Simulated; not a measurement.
ceria (0 0 1) on wurtzite GaN (1 1 0) (film strained to the substrate, faces as cut)

A periodic stack without vacuum, ceria (0 0 1) on wurtzite GaN (1 1 0) (film strained to the substrate, faces as cut): substrate slab Ga18N18, film Ce12O20, surface cells [[0, 1], [-1, 0]] and [[0, -1], [2, 1]], film strained by -4.1 and +2.0 %, faces GaN/GaN and Ce/Ce as cut (like faces can put a slab off its formula).

The start was prepared with a machine-learned potential, and the result is one local minimum, with the in-plane cell held and forces under 0.04 eV/Å; the film can end far from its bulk form.

All values below come from PBE (plane waves to 420 eV, PAW). Scalar-relativistic, without spin–orbit coupling; PBE gaps are too small against experiment; cerium has no Hubbard term. Its k-point mesh 4×5×1, Fermi–Dirac width 0.05 eV.

The interface area comes out as 29.3 Å². The period comes out as 30.91 Å and the gaps between the outermost planes at the two interfaces is 2.22 and 2.23 Å. The Ce–Ga contacts across the interfaces within 1.22 times the sum of covalent radii is 20, mean 3.60 Å, the Ce–N contacts across the interfaces within 1.22 times the sum of covalent radii is 4, mean 2.33 Å and the spin-polarised check at this geometry, from one start with 0.5 μB on every atom, falls back to no moment. That doesn't show the film to be non-magnetic: it is short of oxygen, which in real ceria leaves Ce³⁺ ions with localised 4f moments, and PBE without a Hubbard term tends to spread these electrons out.

```
CELL_PARAMETERS angstrom
      5.57446     0.00093    -0.04006
     -0.00003     5.24333     0.25330
     -2.55255     3.75459    31.14395
ATOMIC_POSITIONS crystal
  Ga 0.44367 0.56534 0.03421
  Ga 0.08844 0.06529 0.03421
  N  0.43204 0.94695 0.03482
  N  0.10062 0.44682 0.03486
  Ga 0.96063 0.51791 0.08659
  Ga 0.62343 0.01788 0.08658
  N  0.95700 0.89332 0.08729
  N  0.62769 0.39329 0.08729
  Ga 0.48425 0.46743 0.13910
  Ga 0.15194 0.96744 0.13910
  N  0.48464 0.84353 0.13909
  N  0.15155 0.34354 0.13910
  Ga 0.01056 0.41521 0.19113
  Ga 0.67739 0.91521 0.19113
  N  0.01064 0.79170 0.19115
  N  0.67732 0.29169 0.19114
  Ga 0.53651 0.36314 0.24322
  Ga 0.20332 0.86313 0.24324
  N  0.53664 0.73966 0.24323
  N  0.20319 0.23968 0.24323
  Ga 0.06249 0.31101 0.29532
  Ga 0.72934 0.81095 0.29533
  N  0.06258 0.68751 0.29533
  N  0.72924 0.18749 0.29529
  Ga 0.58798 0.25916 0.34731
  Ga 0.25571 0.75907 0.34741
  N  0.58844 0.63516 0.34738
  N  0.25533 0.13526 0.34735
  Ga 0.11678 0.20466 0.39986
  Ga 0.77959 0.70438 0.39988
  N  0.11249 0.58139 0.39921
  N  0.78314 0.08129 0.39912
  Ga 0.65099 0.14796 0.45200
  Ga 0.29599 0.64638 0.45249
  N  0.63976 0.52995 0.45166
  N  0.30830 0.02998 0.45158
  Ce 0.80592 0.94772 0.61058
  Ce 0.30535 0.44777 0.61057
  Ce 0.26271 0.03092 0.52429
  Ce 0.76190 0.53078 0.52428
  Ce 0.89461 0.77085 0.78748
  Ce 0.39433 0.27084 0.78748
  Ce 0.35035 0.85936 0.69897
  Ce 0.85008 0.35936 0.69897
  Ce 0.98144 0.59294 0.96217
  Ce 0.48063 0.09287 0.96216
  Ce 0.43856 0.68241 0.87587
  Ce 0.93801 0.18242 0.87588
  O  0.03119 0.24618 0.56337
  O  0.53204 0.74549 0.56340
  O  0.53184 0.24538 0.56344
  O  0.03226 0.74619 0.56336
  O  0.12239 0.06516 0.74321
  O  0.62244 0.56513 0.74323
  O  0.62240 0.06511 0.74323
  O  0.12243 0.56512 0.74322
  O  0.57736 0.15483 0.65348
  O  0.07727 0.65484 0.65348
  O  0.07743 0.15476 0.65348
  O  0.57728 0.65478 0.65348
  O  0.21146 0.88584 0.92302
  O  0.71226 0.38634 0.92309
  O  0.71105 0.88639 0.92308
  O  0.21181 0.38583 0.92305
  O  0.66716 0.97529 0.83296
  O  0.16706 0.47528 0.83297
  O  0.16711 0.97532 0.83296
  O  0.66701 0.47533 0.83297
```
